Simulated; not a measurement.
Consider a (001) superlattice of 4 unit cells of BaHfO3 and 4 of LaScO3 (both in the cubic perovskite type), in-plane lattice that of BaHfO3; the cell holds Ba4O24Hf4La4Sc4 (LaScO3 held in this type, which need not be the stable form; untilted, as the cell's symmetry holds it, where a distortion can lie lower; tetragonal, P4mm, from start to end; one interface is HfO2/LaO and the other ScO2/BaO, so the stack is polar and its layers can distort along the normal).

Calculation: PBE (plane waves to 420 eV, PAW). No spin–orbit coupling. Its k-point mesh 9×9×1, Fermi–Dirac width 0.05 eV.

Q: Predict its period.

A: 
```
Item                                                                                                                                                                                     Value
-------------------------------------------------------------------------  -------------------------------------------------------------------------------------------------------------------
period                                                                                                                                                                                 33.44 Å
in-plane lattice vector                                                                                                                                                                4.206 Å
strain of bulk LaScO3 held on this lattice, in plane and along the normal                                                                                                +3.33 %, then -1.44 %
band offsets                                                               not given, since the middle of a layer isn't like its bulk (the averaged potential bends, or planes rumple or pair)
```
